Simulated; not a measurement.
Migration barriers of dopant-vacancy pairs in metallic hosts: PBE bands (plane waves to 420 eV, PAW, climbing-image NEB) beside the CHGNet universal potential on its own band (it has no charge state). Forward barriers of single hops from the lowest site run, static nuclei, no finite-size correction. The rows are a random draw from the bands that converged and passed our checks of state and shape. Saddle orders were checked for a part of the study's bands only and are not shown. Vacancies start on their lattice site; split forms were not set up. Spin-orbit coupling is left out.

| Defect | Route | Hop (Å), direction in the unit cell | End over start, densest mesh run (eV) | Cell and PBE mesh | CHGNet k-points | PBE (eV) | CHGNet (eV) |
|---|---|---|---|---|---|---|---|
| Ta-vacancy pair (Ta on Mo, Mo vacant) in bcc Mo, charge 0 | a nearby Mo jumps into the vacancy (Ta-vacancy distance between ideal sites 2.74 → 4.47 Å) | 2.69 along (-0.49, 0.50, -0.49) | 0.00 | 36 sites, 2×2×3 shifted | none | 1.26 | 0.58 |
| Ta-vacancy pair (Ta on Mo, Mo vacant) in bcc Mo, charge 0 | Ta changes places with the vacancy (Ta-vacancy distance between ideal sites 2.74 Å throughout) | 2.57 along (0.47, 0.47, 0.47) | 0.00 | 36 sites, 2×2×3 shifted | none | 1.24 | [?] |
| Ru-vacancy pair (Ru on Mo, Mo vacant) in bcc Mo, charge 0 | Ru changes places with the vacancy (Ru-vacancy distance between ideal sites 2.74 Å throughout) | 2.74 along (0.50, 0.50, 0.50) | 0.00 | 36 sites, 2×2×3 shifted | none | 0.87 | 0.68 |
| Nb-vacancy pair (Nb on W, W vacant) in bcc W, charge 0 | Nb changes places with the vacancy (Nb-vacancy distance between ideal sites 2.76 Å throughout) | 2.56 along (0.47, 0.47, 0.46) | 0.00 | 36 sites, 2×2×3 shifted | none | 1.11 | 0.69 |
| Cu-vacancy pair (Cu on Ru, Ru vacant) in hcp Ru, charge 0 | a nearby Ru jumps into the vacancy (Cu-vacancy distance between ideal sites 2.66 → 3.81 Å) | 2.75 along (0.00, -1.01, 0.00) | 0.20 | 36 sites, 3×3×3 shifted along c | none | 2.34 | 0.72 |
| Si-vacancy pair (Si on W, W vacant) in bcc W, charge 0 | Si changes places with the vacancy (Si-vacancy distance between ideal sites 2.76 Å throughout) | 2.39 along (0.43, 0.43, 0.43) | 0.00 | 36 sites, 2×2×3 shifted | none | 0.31 | [?] |
| Sn-vacancy pair (Sn on Ru, Ru vacant) in hcp Ru, charge 0 | Sn changes places with the vacancy (Sn-vacancy distance between ideal sites 2.66 Å throughout) | 2.29 along (-0.58, -0.29, 0.43) | 0.00 | 36 sites, 2×2×2 shifted along c | none | 0.72 | 0.30 |
| Si-vacancy pair (Si on Ag, Ag vacant) in fcc Ag, charge 0 | Si changes places with the vacancy (Si-vacancy distance between ideal sites 2.93 Å throughout) | 2.89 along (0.00, 0.49, 0.49) | 0.00 | 32 sites, 2×2×2 shifted | none | 0.33 | 0.44 |

Problem. What belongs in the gaps?

Solution. 
- Ta-vacancy pair (Ta on Mo, Mo vacant) in bcc Mo, charge 0, CHGNet (eV): 0.41
- Si-vacancy pair (Si on W, W vacant) in bcc W, charge 0, CHGNet (eV): 0.32
